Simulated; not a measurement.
A 121-atom cell of N on the O site + 1 H in corundum, charge 0, off equilibrium (a step of a relaxation). Computed with PBE, PAW (plane waves to 420 eV). 2×2×2 Γ-centred k-points, no spin polarisation. The relaxation began from host sites, with small random moves. Other starts of this defect can end lower.

```
121
Lattice="9.618 0.000 0.000 -4.809 8.329 0.000 0.000 0.000 13.125" Properties=species:S:1:pos:R:3 pbc="T T T"
Al     0.083     0.034     1.950
Al    -0.007     0.014     4.601
Al     0.000    -0.003     8.502
Al    -0.007     0.007    11.179
Al    -0.003     2.800     0.218
Al    -0.027     2.754     4.080
Al    -0.019     2.736     6.782
Al     0.000     2.784    10.682
Al     2.390     1.358     2.431
Al     2.394     1.391     6.316
Al     2.405     1.396     8.996
Al     2.418     1.397    12.859
N     -0.732     1.214     3.244
O     -1.670     2.894     9.840
O     -0.750     1.498    12.035
O     -1.459     2.774     5.452
O      1.540    -0.009     3.276
O      0.739     1.273     9.846
O      0.757     1.505     5.498
O     -0.730     4.040    12.039
O      1.670     0.106     7.664
O      0.953     1.407     1.049
O      1.478     2.784    12.021
O      0.721     4.036     5.432
O      3.145     0.118     1.085
O      1.673     2.663     7.660
O      3.341     0.005     9.841
O      1.629     2.897     3.284
O      3.875     1.385     7.657
O      3.146     2.666     1.087
Al    -2.416     4.147     1.913
Al    -2.433     4.142     4.594
Al    -2.395     4.167     8.497
Al    -2.405     4.171    11.177
Al    -2.398     6.956     0.232
Al    -2.397     6.934     4.137
Al    -2.401     6.946     6.805
Al    -2.403     6.942    10.685
Al     0.001     5.553     2.419
Al    -0.011     5.551     6.311
Al     0.002     5.544     8.983
Al    -0.003     5.566    12.870
O     -3.147     5.455     3.274
O     -4.077     7.058     9.847
O     -3.131     5.668    12.024
O     -3.880     6.957     5.468
O     -0.939     4.133     3.267
O     -1.667     5.435     9.841
O     -1.676     5.668     5.470
O     -3.134     8.223    12.025
O     -0.733     4.277     7.653
O     -1.461     5.559     1.079
O     -0.928     6.948    12.021
O     -1.656     8.220     5.474
O      0.752     4.301     1.109
O     -0.744     6.831     7.656
O      0.925     4.169     9.845
O     -0.726     7.038     3.283
O      1.470     5.556     7.653
O      0.734     6.838     1.095
Al     4.807    -0.005     1.947
Al     4.811    -0.005     4.624
Al     4.803    -0.004     8.508
Al     4.820    -0.001    11.182
Al     4.804     2.770     0.242
Al     4.802     2.773     4.144
Al     4.799     2.779     6.810
Al     4.816     2.783    10.687
Al     7.193     1.452     2.408
Al     7.190     1.389     6.287
Al     7.211     1.391     8.992
Al     7.232     1.418    12.893
O      4.087     1.279     3.280
O      3.140     2.893     9.842
O      4.081     1.504    12.027
O      3.331     2.774     5.479
O      6.255     0.006     3.268
O      5.549     1.281     9.841
O      5.539     1.514     5.441
O      4.075     4.052    12.025
O      6.465     0.107     7.654
O      5.748     1.418     1.080
O      6.286     2.776    12.025
O      5.545     4.052     5.474
O      7.949     0.117     1.111
O      6.476     2.668     7.656
O      8.146     0.008     9.842
O      6.443     2.959     3.307
O      8.693     1.392     7.656
O      7.910     2.694     1.073
Al     2.398     4.153     1.937
Al     2.391     4.149     4.628
Al     2.401     4.168     8.499
Al     2.412     4.170    11.172
Al     2.400     6.928     0.244
Al     2.366     6.900     4.135
Al     2.409     6.942     6.814
Al     2.406     6.938    10.684
Al     4.804     5.540     2.428
Al     4.804     5.556     6.321
Al     4.813     5.548     8.997
Al     4.814     5.555    12.876
O      1.672     5.447     3.277
O      0.736     7.054     9.836
O      1.673     5.663    12.021
O      0.921     6.941     5.471
O      3.864     4.162     3.279
O      3.134     5.440     9.844
O      3.134     5.642     5.474
O      1.665     8.207    12.037
O      4.069     4.285     7.663
O      3.330     5.553     1.095
O      3.879     6.949    12.024
O      3.138     8.185     5.489
O      5.548     4.285     1.083
O      4.066     6.825     7.663
O      5.740     4.169     9.846
O      4.068     7.025     3.283
O      6.283     5.551     7.655
O      5.536     6.837     1.078
H     -1.395     0.085     2.715
```

Question: Which atoms (counted from 1) feel the largest forces, and how much energy is released by the end of this relaxation?

Answer: 
```csv
atom,Fx,Fy,Fz,size (eV/Å)
N13,-1.60,-2.16,-1.03,2.87
H121,0.56,1.29,2.26,2.66
Al1,1.60,-0.07,-1.54,2.22
Al69,-1.07,1.16,0.40,1.63
O88,0.19,-0.95,-0.77,1.24
```
Relaxation lowers the energy by 3.10 eV.
